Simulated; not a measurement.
The reference is Pt in the fcc (Cu type) structure (space group Fm-3m, No. 225; a = 3.9719 Å; relaxed with 0.1 eV smearing). Axes: x, y, z lie along the cube axes.

The values are results of PBE/PAW, without spin-orbit coupling, earlier PAW set, not measurements.

The change: biaxial strain −0.94 %, plane normal [110], relaxed out of plane (Cartesian); in-plane vectors clamped, the third vector and the atoms free.

Problem. Estimate the effect on the ratio −ε⊥/ε∥.

Solution. The ratio −ε⊥/ε∥ is 1.37.

Problem. Estimate the effect on the in-plane stress.

Solution. The mean in-plane stress (compression positive) comes out as +2.4 GPa.

Problem. What does the calculation give for the energy relative to the base after the change?

Solution. The energy rises by 2.4 meV/atom.

No phonon test of stability was made. All final runs are without spin polarisation.
